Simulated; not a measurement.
Pressure series in FeS2

Base system: FeS$_{2}$ (space group Pa-3, No. 205; a = 5.4040 Å; non-magnetic).

Cell and atoms are relaxed at each pressure.

Calculations: unnamed code, r2SCAN, PAW, cutoff 500 eV, no spin-orbit coupling, earlier PAW set.

Notes on the quantities. band gap: an upper bound: an edge found on the path is not a true extremum; the base alone.

```csv
variant,band gap,density
base,0.93 eV,5.05 g/cm³
pressure 3 GPa,0.89 eV,5.14 g/cm³
pressure 5 GPa,0.87 eV,5.20 g/cm³
pressure 7.5 GPa,0.84 eV,5.27 g/cm³
pressure 10 GPa,0.82 eV,5.34 g/cm³
```

Load acts through the strain it causes; cell and atoms are relaxed under it. Whether these cells are dynamically stable was not tested. No other phases were tried under pressure. Seeded moments were not kept for the base. All final runs are without spin polarisation.
